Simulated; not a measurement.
# A computed series for Mo6PbS8: response to strain

The parent structure is Mo₆PbS₈ (space group R-3, No. 148).

```xyz
15
Lattice="4.5440 2.6235 3.8143 -4.5440 2.6235 3.8143 0.0000 -5.2470 3.8143" Properties=species:S:1:pos:R:3 pbc="T T T"
Mo     0.8726     1.2776     6.8585
Mo    -0.8726    -1.2776     4.5844
Mo    -1.5427     0.1170     6.8585
Mo     1.5427    -0.1170     4.5844
Mo     0.6701    -1.3945     6.8585
Mo    -0.6701     1.3945     4.5844
Pb     0.0000     0.0000     0.0000
S     -2.8038     0.2601     4.7754
S      2.8038    -0.2601     6.6675
S      1.1767    -2.5582     4.7754
S     -1.1767     2.5582     6.6675
S      1.6272     2.2982     4.7754
S     -1.6272    -2.2982     6.6675
S      0.0000     0.0000     8.6562
S      0.0000     0.0000     2.7867
```

Cartesian axes are those of the cell as printed.

Strains are applied to the cell and any free atomic positions relax; under stress the whole cell relaxes.

The values are results of an electronic-structure code, PBEsol, PAW, cutoff 420 eV, no SOC, not measurements.

Notes on the quantities. energy relative to the base: free energy F.

```tsv
variant	shortest interatomic distance	energy relative to the base	space group
base	2.372 Å	0 meV/atom	R-3 (No. 148)
isotropic strain −3.67 %	2.330 Å	+77 meV/atom	R-3 (No. 148)
isotropic strain +3.67 %	2.402 Å	___	R-3 (No. 148)
uniaxial stress, 5 GPa tension along x	___	___	P-1 (No. 2)
uniaxial stress, 0.5 GPa tension along z	2.373 Å	+0.1 meV/atom	R-3 (No. 148)
```

Question: What belongs in the blanks?

Answer: 
- isotropic strain +3.67 %, energy relative to the base: +47 meV/atom
- uniaxial stress, 5 GPa tension along x, shortest interatomic distance: 2.356 Å
- uniaxial stress, 5 GPa tension along x, energy relative to the base: +31 meV/atom

Without a gap, meshes like the base's 6×6×6 leave anisotropic stresses uncertain by several tenths of a GPa, and small strain energies with them. Stability under load was not tested beyond the relaxation. The final runs are not spin-polarised.
